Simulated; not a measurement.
## A computed series for LiNbO2: element substitutions

Base system: LiNbO2 (space group P6_3/mmc, No. 194; a = 2.8921 Å, c = 10.3926 Å).

Each row replaces one element on all its sites; cell and atoms are relaxed.

Calculations: plane-wave PAW DFT at the PBEsol level (unnamed code 420 eV), scalar-relativistic without spin-orbit coupling.

```json
[
 {"variant": "base", "band gap": "1.66 eV", "density": "5.82 g/cm³"},
 {"variant": "Li → Hf", "band gap": "zero", "density": "11.16 g/cm³"},
 {"variant": "Li → Cs", "band gap": "zero", "density": "7.30 g/cm³"},
 {"variant": "O → Se", "band gap": "0.68 eV", "density": "6.04 g/cm³"}
]
```

Whether these cells are dynamically stable was not tested. As relaxed here, HfNbO2 and CsNbO2 are hypothetical phases, not in the database extracts checked. For LiNbSe2 in this form, whether it has been made was not checked. No Hubbard U is applied, and correlation can decide whether such a compound is a metal. All final runs are without spin polarisation. HfNbO2 and CsNbO2 changed cell shape markedly on relaxing but kept the parent's space group, P6_3/mmc. A zero or small gap of CsNbO2 can be the functional's error rather than a property of the material.
